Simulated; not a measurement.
# MgSe (P6₃mc, No. 186, 4 atoms in the cell; start mp-1018040; another space group than a measured phase of this formula): smallest direct gap on the k points sampled by level of theory

No measured value is used here.

```json
[
 {"level (code)": "LDA", "value (eV)": "2.40"},
 {"level (code)": "PBEsol+SOC", "value (eV)": "(withheld)"},
 {"level (code)": "r²SCAN", "value (eV)": "3.37"},
 {"level (code)": "HSE06+SOC", "value (eV)": "3.54"},
 {"level (code)": "G0W0@PBEsol", "value (eV)": "4.16 ± 0.10"}
]
```

Q: Fill in the missing entries.

A: 
- PBEsol+SOC, value (eV): 2.42

Computed values are for a static lattice. Spin–orbit coupling is included only where a level's name says +SOC; with heavier elements it mostly lowers gaps and can invert bands.  A ± on a computed value is a rough bar: the spread of its extrapolation, a floor set from checks against published values, or a statistical error. Values are at the PBEsol cell. Cutoffs and k meshes differ between the levels. The program's density-functional and Hartree–Fock values are scalar-relativistic unless marked +SOC, with PAW data made under PBE.

A start named mp-… is a Materials Project structure, which need not be a measured phase.
